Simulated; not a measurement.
rock-salt LiF, cell Li32F32, at 600 K and a fixed volume of 8.42 Å³/atom (total pressure 4.8 GPa in the classical run, on this k-sampling). These are PBE (plane waves, PAW) values and carry that method's errors. k-points: Γ only. The nuclei were sampled twice by Langevin dynamics: as classical particles (3.0 ps), and as quantum particles by path-integral MD with a ring of 4 beads (2.6 ps). The classical run's thermal shifts were scaled from its mean of 614 K to the target. k_BT = 51.7 meV.

**Question.** Are classical nuclei good enough here for the energy, the pressure and the atoms' spread?

**Answer.** The quantum kinetic energy is 1.06 times 3k_BT/2; the total energy differs by +8 ± 2 meV/atom and the pressure by +0.21 ± 0.09 GPa. U_iso of F goes from 0.013 Å² to 0.013 Å²; U_iso of Li goes from 0.020 Å² to 0.020 Å². Classical nuclei serve within about 10 %.
